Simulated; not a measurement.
A computed series for ZnS: response to strain

The reference is ZnS in the wurtzite structure (space group P6_3mc, No. 186; a = 3.8451 Å, c = 6.3057 Å). Axes: x lies along a and z along c of the hexagonal cell.

Strains are applied to the cell and any free atomic positions relax; under biaxial strain the out-of-plane vector relaxes too.

Computed with PBE, spin-orbit coupling left out.

Notes on the quantities. pressure: mean of the normal stresses, compression positive; energy relative to the base: free energy F.

| case | band gap | pressure | electron mass | energy relative to the base | volume per atom |
|---|---|---|---|---|---|
| base | 2.08 eV | 0.00 GPa | 0.16 mₑ along c, 0.18 mₑ across (at Γ) | 0 meV/atom | 20.18 Å³ |
| biaxial strain −2.77 %, plane normal [001], relaxed out of plane | 2.08 eV | 2.90 GPa | 0.14 mₑ out of plane, 0.20 mₑ in plane (at Γ) | – | 19.39 Å³ |
| biaxial strain −0.57 %, plane normal [001], relaxed out of plane | 2.09 eV | 0.56 GPa | 0.15 mₑ out of plane, 0.18 mₑ in plane (at Γ) | – | 20.02 Å³ |
| isotropic strain −2.37 % | 2.40 eV | 5.84 GPa | 0.17 mₑ along c, 0.19 mₑ across (at Γ) | +24 meV/atom | 18.78 Å³ |
| uniaxial strain ε_xx = +4.01 % | 1.87 eV | -2.48 GPa | 0.17 mₑ along y, 0.16 mₑ across (at Γ) | +11 meV/atom | 20.99 Å³ |
| uniaxial strain ε_yy = +0.70 % | 2.04 eV | -0.47 GPa | 0.16 mₑ along z, 0.18 mₑ across (at Γ) | +0.4 meV/atom | 20.33 Å³ |
| uniaxial strain ε_yy = +0.88 % | 2.03 eV | -0.59 GPa | 0.16 mₑ along z, 0.18 mₑ across (at Γ) | +0.6 meV/atom | 20.36 Å³ |
| uniaxial strain ε_yy = +3.33 % | 1.90 eV | -2.10 GPa | 0.17 mₑ along x, 0.16 mₑ along y, 0.16 mₑ along z (at Γ) | +7.7 meV/atom | 20.86 Å³ |
| uniaxial strain ε_zz = −0.82 % | 2.14 eV | 0.59 GPa | 0.16 mₑ along z, 0.18 mₑ across (at Γ) | +0.6 meV/atom | 20.02 Å³ |
| tensor shear ε_yz = +1.84 % | 2.03 eV | 0.00 GPa | 0.16 mₑ along z, 0.18 mₑ across (at Γ) | +2.4 meV/atom | 20.18 Å³ |

Masses are band curvatures over ±0.01 Å⁻¹ around the edge. No phonon test of stability was made.
